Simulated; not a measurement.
**BAs under a change: holes 2.0×10^21 cm⁻³**

Base system: BAs in the zinc blende structure (space group F-43m, No. 216; a = 4.809 Å).

Modification: hole doping at 2.0×10^21 cm⁻³ (0.0556 per cell), with a uniform compensating background at fixed cell and a 300 K Fermi–Dirac width.

All numbers come from PBE (plane waves to 420 eV, PAW, no spin-orbit coupling). Settings: 27×27×27 k-points, 0.0259 eV Fermi–Dirac smearing.

```csv
quantity,base,changed,shift
gap between the host's bands,1.21 eV,1.24 eV,+0.03 eV
gap character,"indirect, Γ → a point along ⟨100⟩, 1.06 Å⁻¹ from Γ","indirect, Γ → a point along ⟨100⟩, 1.06 Å⁻¹ from Γ",–
"valley order (the lowest conduction-band minima on the path, energy above the VBM, named in the base's zone)","a point along ⟨100⟩, 1.08 Å⁻¹ from Γ 1.21 eV; L along ⟨111⟩ 2.57 eV","a point along ⟨100⟩, 1.08 Å⁻¹ from Γ 1.24 eV; L along ⟨111⟩ 2.59 eV",–
Fermi level relative to the doped band's edge (positive inside the band; to 0.05 eV),–,+0.50 eV,–
```

Final structure:

```yaml
crystal:
  lattice:
    - [0.00000, 2.40467, 2.40467]
    - [2.40467, 0.00000, 2.40467]
    - [2.40467, 2.40467, 0.00000]
  atoms:
    - { symbol: As, position: [0.75000, 0.75000, 0.75000] }
    - { symbol: B, position: [0.00000, 0.00000, 0.00000] }
```
Cell charge +0.055619.

Charged cell with a jellium background: band edges are those of the host's band count, and energies are not comparable with the neutral cell. Each relaxation kept the symmetry of its starting cell; stability was not tested.

The program is a first-principles code.
